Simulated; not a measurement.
System: Cu-vacancy pair (Cu on one host Ta site, one Ta site vacant) in rock-salt TaC (neutral cell). The step: the Cu atom itself jumps into the vacancy (Cu-vacancy distance between ideal sites 3.17 Å throughout); the atom moves 1.62 Å along (0.00, 0.26, 0.26) of the unit cell; the moving atom starts with neighbours 2 C at 1.91, 2 C at 2.37 Å and ends with 2 C at 1.91, 2 C at 2.37 Å. A PBE band (plane-wave PAW, a 3×3×3 k-point mesh shifted by half a step, 64 host sites, 27 SCF runs with any check of the saddle's order, static, no finite-size correction) gives a forward barrier of 0.19 eV. The saddle point's order was not checked, and it lies on a symmetry element of the cell, where a band can be held. Forms of the defect that were not tried may lie lower.

Single points at the band's start and saddle point can refine it. Rough cost of one point, in units of the band's mean SCF on the same machine:

```
Level                                                          Cost of one point
-------------------------------------------------------------  -----------------
PBE, a 4×4×4 k-point mesh shifted by half a step                         about 2
r2SCAN at 500 eV, a 3×3×3 k-point mesh shifted by half a step            about 2
```

Which of these move the barrier by more than 0.1 eV, and how far does each move it?

Not one does. PBE, a 4×4×4 k-point mesh shifted by half a step: -0.01 eV; r2SCAN at 500 eV, a 3×3×3 k-point mesh shifted by half a step: -0.05 eV. Each functional is compared with PBE at the same k-points.

The program is a quantum-chemistry and plane-wave code.
